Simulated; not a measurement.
# A computed series for PbF2: response to strain

Take PbF2 in the fluorite structure (space group Fm-3m, No. 225; a = 6.0007 Å) as the base. Axes: x, y, z lie along the cube axes.

Strains are applied to the cell and any free atomic positions relax; under biaxial strain the out-of-plane vector relaxes too.

All numbers come from PBE/PAW, without spin-orbit coupling.

| biaxial strain, plane normal [001], relaxed out of plane (%) | out-of-plane strain (%) |
|---|---|
| 0 | 0.00 |
| 0.5 | -0.47 |
| 1 | -0.93 |
| 1.5 | -1.38 |
| 2 | -1.82 |
| 2.5 | ? |
| 3 | -2.67 |

Fit ε⊥ = −νε + γε² (strains in %) to the rows shown and predict the withheld row.

Least squares on the printed values gives ν = 0.95 (the biaxial Poisson response) and γ = 0.020 (largest residual 0.00 %); this predicts -2.25 %, and the run gives -2.25 %, in agreement.

Whether these cells are dynamically stable was not tested.
